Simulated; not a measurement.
A self-consistent single point of a (110) slab of PdIn (cut from a parent of space group no. 221; 8 atoms in the cell) with the unnamed code.

Method: PBE (plane waves, PAW; the unnamed code).

```xyz
8
Lattice="3.2597 0.0000 0.0000 0.0000 4.6100 0.0000 0.0000 0.0000 20.9149" Properties=species:S:1:pos:R:3 pbc="T T T"
In     1.6299     2.3050     7.0000
Pd     0.0000     0.0000     7.0000
In     1.6299     0.0000     9.3050
Pd     0.0000     2.3050     9.3050
In     1.6299     2.3050    11.6099
Pd     0.0000     0.0000    11.6099
In     1.6299     0.0000    13.9149
Pd     0.0000     2.3050    13.9149
```

Reference input (self-consistent single point, DFT, PBE, plane waves, default PAW files): basis.ecutwfc = 420 eV; kpoints.mp_grid.grid = 7 5 1; hamiltonian.xc = pbe; hamiltonian.pseudopotentials = {kind: paw} (the program's default PAW files); scf.occupations.method = gaussian; scf.occupations.width = 0.1 eV. This run's input differs from it in these lines:

Unnamed-code input:
```diff
@@ -17,3 +17,3 @@
 kpoints:
-  mp_grid: { grid: [7, 5, 1] }
+  mp_grid: { grid: [12, 8, 1] }
 hamiltonian:
```

Output (repeated stretches shortened):

```
SCF iter   1: F=—  HF=-50285.182185 eV  |F-HF|=—  |Δ(HF+E_count)|=         —  Δρ=2.61e-3  dr2=4.24e-2  ethr=1.77e-3  ⟨swp⟩=8.3  Hψ=12076  notcnv=0  defer=47
all-band conjugate gradients solve this SCF's bands
preconditioner: auto → LDOS
SCF iter   2: F=—  HF=-50285.176560 eV  |F-HF|=—  |Δ(HF+E_count)|=   5.62e-3  Δρ=1.54e-3  dr2=9.05e-3  ethr=3.42e-5  ⟨swp⟩=2.1  Hψ=4825  notcnv=0  defer=135
   [... lines left out ...]
SCF iter   4: F=—  HF=-50285.175154 eV  |F-HF|=—  |Δ(HF+E_count)|=   1.05e-4  Δρ=9.75e-5  dr2=5.84e-5  ethr=8.85e-7  ⟨swp⟩=2.5  Hψ=3932  notcnv=0  defer=135
SCF iter   5: F=—  HF=-50285.175385 eV  |F-HF|=—  |Δ(HF+E_count)|=   2.31e-4  Δρ=2.29e-5  dr2=1.89e-6  ethr=4.71e-8  ⟨swp⟩=2.0  Hψ=3705  notcnv=0  defer=135
SCF iter   6: F=—  HF=-50285.175388 eV  |F-HF|=—  |Δ(HF+E_count)|=   2.12e-6  Δρ=7.15e-6  dr2=2.25e-7  ethr=1.52e-9  ⟨swp⟩=2.2  Hψ=4408  notcnv=0  defer=135
SCF iter   7: F=-50285.175388 eV  HF=-50285.175388 eV  |F-HF|=1.44e-8  |Δ(HF+E_count)|=   1.60e-7  Δρ=2.76e-6  dr2=3.88e-8  ethr=8.06e-11  ⟨swp⟩=14.3  Hψ=13933  notcnv=0
SCF 1 converged in 7 iterations: F = -50285.175388 eV  dr2 = 3.88e-8
Free energy (F): -50285.175388 eV
Internal energy: -50285.157185 eV  (E = F + TS)
E sigma→0 (E₀):  -50285.166286 eV
Entropy (-TS):   -0.018203 eV (-2.275 meV/atom)
Fermi energy:    4.890491 eV
--- Forces (eV/Å), atoms counted from 1 ---
  atom   1  In     0.00000000     0.00000000    -0.81620976
  atom   2  Pd     0.00000000     0.00000000     0.39213799
  atom   3  In     0.00000000     0.00000000    -0.32159660
  atom   4  Pd     0.00000000     0.00000000     0.37177053
  atom   5  In     0.00000000     0.00000000     0.32159660
  atom   6  Pd     0.00000000     0.00000000    -0.37177053
  atom   7  In     0.00000000     0.00000000     0.81620976
  atom   8  Pd     0.00000000     0.00000000    -0.39213799
--- Stress (GPa, compression-positive) ---
       -0.077428       0.000000       0.000000
        0.000000      -0.295581       0.000000
        0.000000       0.000000       1.435891
  P = ⅓ Tr σ = 0.3543 GPa (3.543 kbar)
  The stress holds the Pulay correction. Without it, at fixed plane waves, as pw.x and ABINIT print it: P = 0.3202 GPa
```

The run converged in 7 iterations. Against the reference run the free energy goes up by 10.3 meV/atom and the largest force goes from 0.875 to 0.816 eV/Å.

The starting cell has typed, rounded lattice constants, without a prior relaxation at this level. The slab is cut from that crystal, and its faces are unrelaxed. Its lattice was rescaled by up to half a per cent. Spin polarisation is off.
